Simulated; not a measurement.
Take Cd in the hcp (Mg type) structure (space group P6_3/mmc, No. 194; a = 3.0294 Å, c = 5.7589 Å; relaxed with 0.1 eV smearing) as the base. Axes: x lies along a and z along c of the hexagonal cell.

Calculations: PBE (plane waves to 420 eV, PAW, no spin-orbit coupling).

Perturbation: the cell is scaled by 1.0150 in all directions; the atoms relax in the strained cell.

Question: Predict the stress tensor and what it implies for the stiffness.

Answer: Stress of the strained cell less that of the base (GPa, compression positive):
```
   -1.9     0.0     0.0
    0.0    -1.9     0.0
    0.0     0.0    -1.3
```

Then B = −ΔP/(ΔV/V₀) with ΔV/V₀ = 0.0457 gives secant stiffness values (nonlinear terms included at this strain): B (at held cell shape, above the free-shape value) ≈ 37 GPa.

As a check, the harmonic strain energy −½ V₀ Δσ:ε is 5.4 meV/atom; the computed energy rise is 5.8 meV/atom.

Whether these cells are dynamically stable was not tested.

The program is a quantum-chemistry and plane-wave code.
